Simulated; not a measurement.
Consider InP in the zinc blende structure (space group F-43m, No. 216).

InP is taken in the cubic space group F-43m (No. 216), the zinc blende structure, Pearson symbol cF8. Conventional cell: a = b = c = 5.9070 Å, α = β = γ = 90.00°. P on 4c is coordinated by 4 In at 2.558 Å (tetrahedral). In on 4a has 4 P at 2.558 Å (tetrahedral). (Neighbours: up to the widest gap in distance over summed covalent radii, below 1.35, at either atom; cation-cation and far metal-metal contacts left out.)
(The calculation used a cell of 2 atoms; values per cell refer to that cell.)

The other end (x = 1) is AlIn in the zinc blende structure (space group F-43m, No. 216; a hypothetical phase, not in the database extracts checked): 31.04 Å³/atom, gap zero; this end may not be an ambient phase.

All numbers come from plane-wave PAW DFT at the r2SCAN level (unnamed code 500 eV), spin-orbit coupling left out.

For the base:

The volume per atom is 25.76 Å³.

It is then changed as follows: Al replaces 75.0 % of the P, ordered in a cell of 8 atoms (starting symmetry Cm) and fully relaxed.

Tabulated Pauling electronegativity and covalent radius: P 2.19, 1.07 Å; Al 1.61, 1.21 Å.

Starting cell:

```
Al3In4P
1.0
    0.00000    -3.09769    -3.09769
   -3.09769    -3.09769     6.19538
   -6.19538     3.09769    -3.09769
P Al In
1 3 4
Cartesian
 -4.64654  -1.54885   1.54885
 -7.74423  -1.54885  -1.54885
 -4.64654   1.54885  -1.54885
 -1.54885  -1.54885  -1.54885
  0.00000   0.00000   0.00000
 -3.09769   0.00000  -3.09769
 -3.09769  -3.09769   0.00000
 -6.19538   0.00000   0.00000
```

### Question
What happens to the mixing energy?

### Answer
The mixing energy is -0.12 eV/atom (to 0.01 eV only: unlike meshes or grids) (against an end that may be hypothetical).

### Question
How does this affect the volume per atom?

### Answer
The volume per atom shrinks by 0.54 Å³, from 25.76 Å³ to 25.22 Å³.

Each cell is one ordered arrangement of few atoms, which overstates ordering effects compared with a random alloy. No phonon test of stability was made. The final runs are not spin-polarised. Under x(Al) = 0.75, 8 atoms, Cm the cell changed shape so far that it is another structure.
